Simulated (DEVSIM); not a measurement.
System: In0.49Ga0.51P n-p junction from an implanted or diffused profile, at 300 K.

```tsv
layer (left to right)	material	thickness (μm)	Na (cm⁻³)	τn (s)	τp (s)
1	In0.49Ga0.51P	14.0	3.8e14	1.6e-9	1.6e-9
```

Added donor profile: 1.5e17 cm⁻³ × exp(−(x − 0 μm)²/(2·(0.11 μm)²)). Left contact: ohmic. Right contact: ohmic. Voltage is applied to the left contact. Recombination: SRH at mid-gap. Mobility is constant in doping. Where it depends on doping, it is μmin + (μ − μmin)/(1 + (N/Nref)^α).

The device is made up for the run: typed textbook-type constants, with dimensions and the other settings drawn at random. Values at 300 K. The table also holds parameters that only a changed run uses.

```csv
parameter,In0.49Ga0.51P
gap (eV),1.89
affinity (eV),4
permittivity,11.8
Nc (cm⁻³),9e17
Nv (cm⁻³),1.3e19
μn (cm²/Vs),1500
μp (cm²/Vs),80
"μn,min",400
"μp,min",15
"Nref,n",2e16
"Nref,p",1.5e17
αn,0.7
αp,0.8
Cn (cm⁶/s),3e-30
Cp (cm⁶/s),3e-30
```

Model (solved in DEVSIM): 1D drift-diffusion, Boltzmann statistics, complete ionisation; no tunnelling, impact ionisation, image-force lowering or self-heating.

Base results: dark forward voltage at 1 A/cm² (V) 1.545; potential step across the device at zero bias (V) 1.574.

What follows from this one change: peak of the profile 1.5e+17 → 1.5e+16 cm^-3?

dark forward voltage at 1 A/cm² little changed (1.548 V); potential step across the device at zero bias 1.574 → 1.514 V.

What follows from this one change: straggle of the profile 0.11 → 0.22 μm?

dark forward voltage at 1 A/cm² 1.545 → 1.539 V; potential step across the device at zero bias little changed (1.574 V).

What follows from this one change: thickness of layer 1 14 → 8.4 μm?

dark forward voltage at 1 A/cm² 1.545 → 1.442 V; potential step across the device at zero bias little changed (1.574 V).
